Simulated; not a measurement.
The starting structures come from a database of crystals and need not be the phases stable at ambient conditions.

By LDA and PBEsol, the system below comes out a metal.

Given:

```
HgTe
1.0
    4.57982     0.00000     0.00000
   -0.66911     4.53068     0.00000
    0.00000     0.00000     5.79816
Hg Te
2 2
Cartesian
  2.77917   1.55425   4.34862
  1.13153   2.97643   1.44954
  0.46040   3.55572   4.34862
  3.45030   0.97496   1.44954
```

Space group of this cell: Cmcm. The cell is taken as given; by PBEsol its mean pressure is -3.4 GPa.

The current runs along the normal of the first two printed vectors. All runs by the program, plane waves and PAW, without spin-orbit coupling; the base is PBEsol.

| run | mean pressure (GPa) | G/A, both spins (10¹⁵ S/m²) |
|---|---|---|
| base | -3.4 | 0.48 |
| all lengths scaled by 0.98 | -0.7 | 0.49 |
| all lengths scaled by 1.02 | -5.2 | 0.45 |
| lda in place of pbesol | -5.0 | 0.48 |
| lengths across the current scaled by 0.98, ions clamped | -1.8 | 0.49 |
| lengths across the current scaled by 1.02, ions clamped | -4.5 | 0.45 |
| lengths along the current scaled by 0.97, ions clamped | -1.9 | 0.48 |
| lengths along the current scaled by 1.03, ions clamped | -4.4 | [?] |

Task: Fill in the missing entries.

Result: 
- lengths along the current scaled by 1.03, ions clamped, G/A, both spins (10¹⁵ S/m²): 0.46
